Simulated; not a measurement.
## Response to strain in Si

Base system: Si in the diamond structure (space group Fd-3m, No. 227).

```
Si
1.0
    0.00000     2.73515     2.73515
    2.73515     0.00000     2.73515
    2.73515     2.73515     0.00000
Si
2
Cartesian
  0.00000   0.00000   0.00000
  1.36758   1.36758   1.36758
```

Cartesian axes are those of the cell as printed.

Strains are applied to the cell and any free atomic positions relax; under biaxial strain the out-of-plane vector relaxes too.

Computed with DFT with PBE, PAW potentials and a 420 eV plane-wave cutoff, no spin-orbit coupling.

Candidates:
(a) biaxial strain +1.50 %, plane normal [001], relaxed out of plane
(b) biaxial strain −0.50 %, plane normal [001], relaxed out of plane
(c) biaxial strain −1.50 %, plane normal [001], relaxed out of plane

Order them by out-of-plane strain, lowest first.

(a) biaxial strain +1.50 %, plane normal [001], relaxed out of plane (-1.12 %), (b) biaxial strain −0.50 %, plane normal [001], relaxed out of plane (+0.37 %), (c) biaxial strain −1.50 %, plane normal [001], relaxed out of plane (+1.11 %)

Stability against distortions was not tested.
